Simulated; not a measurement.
An input for the program (PBE) and the part of its output that reports the quasi-harmonic study. Lengths are of the primitive cell. The run on bcc iron started spin-polarised (the starting moment is left out of the input shown) and ended ferromagnetic; this order is imposed and kept at all temperatures. Another polymorph of this substance is known too; which is more stable was not tested here. The run noted for some of its cells that the electronic state was not tested for a lower one.

Input:
```yaml
crystal:
  lattice:
    - [-1.4140219909, 1.4140219909, 1.4140219909]
    - [1.4140219909, -1.4140219909, 1.4140219909]
    - [1.4140219909, 1.4140219909, -1.4140219909]
  atoms:
    - { symbol: Fe, position: [0.0, 0.0, 0.0] }
kpoints:
  mp_grid: { grid: [20, 20, 20] }
hamiltonian:
  xc: pbe
  pseudopotentials: { kind: paw }
scf:
  occupations: { method: methfessel_paxton, width: 0.15 }
magnetization:
  spin_polarized: true
phonons:
  method: fd
  qmesh: [5, 5, 5]
  temperatures: { t_max: 1000, t_step: 25 }
  thermal_expansion: {}
checkpoint:
  write: run
```

```
--- Thermal expansion: 10 cells in 3 rounds, 0 GPa ---
  no lower state was reached at cell 4 (stability_check_not_made); its state was not examined: fill_not_monotonic
  without vibrations: a 2.45213, b 2.45213, c 2.45213 Å, V 11.3503 Å³, B 182.67 GPa
  at 0 K: a 2.45633, b 2.45633, c 2.45633 Å, V 11.4087 Å³, B 179.55 GPa
  zero-point expansion: a +0.171, b +0.171, c +0.171, V +0.515 %
      T/K        a/Å        b/Å        c/Å       V/Å³ | expansion of a, b, c, V (1e-6/K)   | that of V in the mean from 25 °C | C_P, C_V (J/mol K of the cell) | B_T, B_S (GPa)
     0.00    2.45633    2.45633    2.45633    11.4087 |    0.00    0.00    0.00    0.00 |   18.38 |     0.000     0.000 |   179.55   179.55
   100.00    2.45674    2.45674    2.45674    11.4144 |    4.89    4.89    4.89   14.67 |   25.15 |    11.664    11.638 |   178.98   179.39
   200.00    2.45851    2.45851    2.45851    11.4392 |    8.81    8.81    8.81   26.43 |   28.79 |    20.646    20.476 |   176.61   178.08
   298.15    2.46083    2.46083    2.46083    11.4716 |   10.24   10.24   10.24   30.72 |       - |    23.580    23.243 |   173.37   175.88
   375.00    2.46284    2.46284    2.46284    11.4996 |   10.92   10.92   10.92   32.76 |   31.83 |    24.739    24.264 |   170.33   173.67
   475.00    2.46562    2.46562    2.46562    11.5387 |   11.65   11.65   11.65   34.96 |   33.07 |    25.718    25.049 |   165.74   170.16
  the static fit leaves 0.043 meV an atom of the energies and, of the stresses, 0.087 GPa of each cell's largest along a strain (root mean squares over the cells), whose Pulay part it has at -0.123 GPa
  that is over 3 times the errors that the fit assumes: the cutoff is low, the static energy bends more than the fit holds, or the electrons of a cell stand otherwise than in the rest
  vibrations' free energy: its fit passes through its cells
  the electrons' free energy at temperature is in it; its fit leaves 0.0528 meV an atom at the most
  free energies summed between the sampled wave vectors
  estimated error of the fitted expansion in any direction: up to 0.407e-6/K, at 1000 K, with few degrees of freedom (an estimate, not a bound: it was exceeded on models of known expansion)
  by sums over the sampled wave vectors an expansion of the volume parts by up to 1.15e-6/K
  by a static energy of one degree less an expansion of the volume parts by up to 0.12e-6/K
  the FFT grids of the static calculations differ: 18 × 18 × 18, 20 × 20 × 20
  stability_check_not_made in the electrons of 10 cells: 1, 2, 3, 4, 5, 6, 7, 8, 9, 10
  stability_check_not_made in the lower-state search of 1 cell: 4
```

Warnings of the run: thermal_expansion_settings.

Cost: very roughly 5 core-hours.

No phase change or melting is allowed for: the numbers belong to this structure as given.

The program is an electronic-structure code.
